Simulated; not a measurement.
Alloy series in BAs

The parent structure is BAs in the zinc blende structure (space group F-43m, No. 216).

Space group F-43m (No. 216); a = b = c = 4.7839 Å, α = β = γ = 90.00°

```
atom  site  symmetry       x       y       z
----  ----  --------  ------  ------  ------
As      4c      -43m  0.2500  0.2500  0.2500
B       4a      -43m  0.0000  0.0000  0.0000
```
(The calculation used a cell of 2 atoms; values per cell refer to that cell.)

The other end (x = 1) is BN in the zinc blende structure (space group F-43m, No. 216): 5.88 Å³/atom, gap 5.00 eV.

N replaces a fraction x of As; each row is one arrangement (x, atoms in the cell, starting space group or random), fully relaxed.

Method: Kohn–Sham DFT with the r2SCAN functional, run with PAW and 500 eV plane waves, no spin-orbit coupling.

Notes on the quantities. electron mass: principal values; gap character: in this cell's own zone, which can be folded.

```csv
case,band gap,volume per atom,mixing energy,electron mass,gap character
base,1.38 eV,13.69 Å³,–,"0.21, 0.21, 1.1 mₑ (off the special points)",–
"x(N) = 0.25, 8 atoms, Cm",0.17 eV,11.60 Å³,+0.422 eV/atom,"0.31, 0.41, 0.61 mₑ (at Y₂)","indirect, Γ → Y₂"
"x(N) = 0.333, 6 atoms, Imm2",0.36 eV,10.82 Å³,+0.449 eV/atom,"0.28, 0.35, 0.88 mₑ (off the special points)","indirect, Γ → G₀–X (33 % along)"
"x(N) = 0.5, 8 atoms, Cm",0.36 eV,9.44 Å³,+0.621 eV/atom,"0.28, 0.30, 0.80 mₑ (at Y₂)","indirect, Γ → Y₂"
"x(N) = 0.667, 6 atoms, I-4m2",1.19 eV,8.17 Å³,+0.667 eV/atom,–,"indirect, M–S (92 % along) → M"
```

Each cell is one ordered arrangement of few atoms, which overstates ordering effects compared with a random alloy. Masses are band curvatures over ±0.01 Å⁻¹ around the edge. Whether these cells are dynamically stable was not tested. A zero or small gap of B4As3N can be the functional's error rather than a property of the material. k-point labels follow each cell's own Brillouin zone.
